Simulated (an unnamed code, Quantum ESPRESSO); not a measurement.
# Code comparison for HgS (F-43m, 2 atoms in the cell)

Self-consistent single point.

```
CELL_PARAMETERS angstrom
      0.00000     2.92363     2.92363
      2.92363     0.00000     2.92363
      2.92363     2.92363     0.00000
ATOMIC_POSITIONS crystal
  Hg 0.00000 0.00000 0.00000
  S  0.25000 0.25000 0.25000
```

Shared settings, as the unnamed code writes them: kpoints.mp_grid.grid = 13 13 13; magnetization.spin_orbit = true; scf.occupations.method = fermi_dirac; scf.occupations.width = 0.05 eV. Potentials and cutoffs stand in the table.

```tsv
code	model	pressure (GPa)	cutoff
unnamed code	PBE with spin-orbit coupling, PAW files	3.67	default
Quantum ESPRESSO	PBE, spin-orbit coupling, PseudoDojo fully relativistic norm-conserving (PBE) pseudopotentials	3.69	70 Ry
```

No clean gap comes from Quantum ESPRESSO: levels at the Fermi energy touch, overlap or are partly filled at this smearing.

The unnamed code's pressure is given at a fixed set of plane waves, as the other plane-wave codes print theirs; with its correction for the finite basis it is 3.70 GPa.

The starting cell comes from a database of computed structures (which also holds hypothetical and non-ambient phases and stackings), without a prior relaxation at this level. Its lattice was rescaled by a random factor within 2.5 % of one.

Left out of this page: Elk and SIESTA (not drawn, or without a comparable value).

Keys are those of the unnamed code.
